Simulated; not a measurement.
Input:

Host crystal: corundum, with a band gap (PBE, scalar-relativistic without spin-orbit coupling).

End structure of Cl on the 1x1 (0001) surface of corundum (cut with top plane Al), one in a 1x1 cell, started at the site 'hollow Al-O-O-O over O at depth 2.3 Å':

```
CELL_PARAMETERS angstrom
      4.80875     0.00000     0.00000
     -2.40438     4.16450     0.00000
      0.00000     0.00000    27.50000
ATOMIC_POSITIONS crystal
  Al 0.66667 0.33333 0.37743
  O  0.65631 0.68187 0.38078
  O  0.31813 0.97443 0.38078
  O  0.02557 0.34369 0.38078
  Al 0.00000 0.00000 0.41229
  Al 0.33333 0.66667 0.42276
  O  0.31288 0.31024 0.45957
  O  0.99736 0.68712 0.45957
  O  0.68976 0.00264 0.45957
  Al 0.66673 0.33331 0.49222
  Al 0.00009 0.00013 0.50880
  O  0.97587 0.33484 0.53963
  O  0.66464 0.64173 0.53970
  O  0.35815 0.02371 0.53964
  Al 0.33213 0.66657 0.57693
  Al 0.66457 0.33226 0.58753
  O  0.65319 0.98862 0.61755
  O  0.33248 0.34483 0.61748
  O  0.00918 0.66540 0.61739
  Al 0.99840 0.99950 0.64329
  Cl 0.99929 0.99755 0.72092
```

Model: 21-atom slab, 6.7 Å thick at the start under the adsorbate (thin: gaps and levels are the slab's own), 6x6x1 mesh, Fermi-Dirac 0.01 eV, dipole correction, 9 atoms held, the rest relaxed; no symmetry held; spin-polarised, ending with 1.0 μB a cell (one unpaired electron); orders that need a larger cell were not tried, no spin-orbit, no U, no dispersion correction. The slab shows no gap over 0.04 eV on its mesh. At the end it is bonded to Al. In PBE it is, or lies within 0.03 eV of, the lowest of the starts that converged.

A negative adsorption energy means that the adsorbate is more stable on the surface than in its reference.

Give the change of the step from the bottom to the top vacuum level, against the clean slab at the level PBE.

2.02 eV

Give the work function of the top face at the level PBE.

8.29 eV

Give the adsorption energy against ½ Cl2(g) at the level PBE.

-0.30 eV
